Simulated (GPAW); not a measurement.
GPAW run on CsBr (P4mm, 2 atoms in the cell): relaxation of the atoms.

Method: PBE, GPAW PAW datasets PBE (gpaw-data 1.0.1) (plane waves; GPAW).

The change in words: one atom moved by 0.15 angstrom; single point → relaxation of the atoms at fixed cell, with LBFGS and fmax = 0.02 eV/Å. Reference geometry:
```yaml
crystal:
  lattice:
    - [4.26855, 0.00000, 0.00000]
    - [0.00000, 4.26855, 0.00000]
    - [0.00000, 0.00000, 4.26855]
  atoms:
    - { symbol: Cs, position: [0.00000, 0.00000, 0.00000] }
    - { symbol: Br, position: [0.50000, 0.50000, 0.50000] }
```

Reference input (self-consistent single point, DFT PBE, plane waves, GPAW PAW datasets PBE (gpaw-data 1.0.1)): mode = pw; ecut = 600 eV; xc = PBE; kpts = 5 5 5; mesh shift (steps) = 0 0 0; occupations.name = fermi-dirac; occupations.width = 0.02 eV; nbands = -8; convergence.density = 1e-05 e/electron; convergence.energy = 1e-05 eV/electron; convergence.bands = -6; symmetry.symmorphic = false. This run's input differs from it in these lines:

```diff
@@ -1,2 +1,3 @@
 from ase import Atoms
+from ase.optimize import LBFGS
 from ase.units import GPa
@@ -8,3 +9,3 @@
                     [0.000000, 0.000000, 4.268550]],
-              scaled_positions=[[0.000000, 0.000000, 0.000000],
+              scaled_positions=[[0.000000, 0.000000, 0.035141],
                                 [0.500000, 0.500000, 0.500000]],
@@ -23,2 +24,8 @@
 
+opt = LBFGS(atoms, logfile='-')
+converged = opt.run(fmax=0.02, steps=40)
+print('Relaxation converged:', converged)
+print('Cell:', atoms.cell.cellpar().round(4))
+print(atoms.get_scaled_positions().round(5))
+
 energy = atoms.get_potential_energy()
```

Output, abridged:

```
     iter     time        total  log10-change:
                         energy   eigst   dens
iter:   1 --:--:--    -6.290801   +0.89
iter:   2 --:--:--    -6.228986   -0.33  -1.23
iter:   3 --:--:--    -5.953718   -0.74  -1.27
iter:   4 --:--:--    -5.957517   -1.01  -1.62
iter:   5 --:--:--    -5.950346   -2.57  -1.62
iter:   6 --:--:--    -5.946909   -3.18  -2.08
iter:   7 --:--:--    -5.947456   -3.93  -2.33
iter:   8 --:--:--    -5.947279   -4.69  -2.74
iter:   9 --:--:--    -5.947201   -5.46  -2.94
iter:  10 --:--:--    -5.947227c  -5.78  -2.87
iter:  11 --:--:--    -5.947232c  -5.66  -3.19
iter:  12 --:--:--    -5.947232c  -7.23  -4.29
iter:  13 --:--:--    -5.947232c  -8.15c -4.31
iter:  14 --:--:--    -5.947232c  -7.82c -4.25
iter:  15 --:--:--    -5.947232c  -9.20c -4.46
iter:  16 --:--:--    -5.947232c  -9.09c -4.52
iter:  17 --:--:--    -5.947232c  -9.75c -4.56
iter:  18 --:--:--    -5.947232c  -9.05c -4.61
iter:  19 --:--:--    -5.947232c -10.48c -4.99
iter:  20 --:--:--    -5.947232c -10.84c -4.96
iter:  21 --:--:--    -5.947232c  -9.55c -5.00
iter:  22 --:--:--    -5.947232c -10.38c -5.37c
Converged after 22 iterations.

Dipole moment: (-0.000000, -0.000000, -6.997413) |e|*Ang

Energy contributions relative to reference atoms: (reference = -282702.324215)

Kinetic:         +9.479847
Potential:       -8.507842
External:        +0.000000
XC:              -6.877116
Entropy (-ST):   -0.000000
Local:           -0.042121
SIC:             +0.000000
--------------------------
Free energy:     -5.947232
Extrapolated:    -5.947232

Showing only first 2 kpts
 Kpt  Band  Eigenvalues  Occupancy
  0     6      2.35993    2.00000
  0     7      2.35993    2.00000
  0     8      6.93896    0.00000
  0     9      7.26358    0.00000

  1     6      2.28685    2.00000
  1     7      2.28685    2.00000
  1     8      7.51856    0.00000
  1     9      7.83251    0.00000

Fermi level: 4.17110

Gap: 4.579 eV
Transition (v -> c):
   [... lines left out ...]
Free energy:     -5.947823
Fermi level: 4.17110
Gap: 4.579 eV
Free energy:     -5.958065
Fermi level: 4.17110
Gap: 4.576 eV
   [... lines left out ...]

LBFGS:    2 --:--:--       -5.958065        0.005657
Relaxation converged: True
Cell: [ 4.2686  4.2686  4.2686 90.     90.     90.    ]
[[0.      0.      0.01702]
 [0.5     0.5     0.51815]]
Energy (eV): -5.958065
Stress tensor:
    -0.008262     0.000000     0.000000
     0.000000    -0.008262     0.000000
     0.000000     0.000000    -0.008263
Stress (GPa, Voigt): [-1.3238 -1.3238 -1.3239  0.      0.      0.    ]
```

The run converged. GPAW prints stress with tension positive. 

Summary of the result:
```
Quantity                                                     Result
-------------------------------------------------------  ----------
Free energy E − TS (from the program's reference atoms)  -5.9581 eV
Top of the valence band (on the code's own zero)            2.36 eV
Gap on the k-point mesh                                     4.58 eV
Pressure                                                   1.32 GPa
Largest force (vector length)                            0.006 eV/Å
Relaxation steps                                                  2
```

The starting cell has typed, rounded lattice constants, without a prior relaxation at this level. Its lattice was rescaled by up to half a per cent. For this run, on top of that: one atom moved by 0.15 angstrom. The relaxation keeps the symmetry of its start, so its end need not be a minimum.

Cost on one core of a shared machine: roughly 40 s.
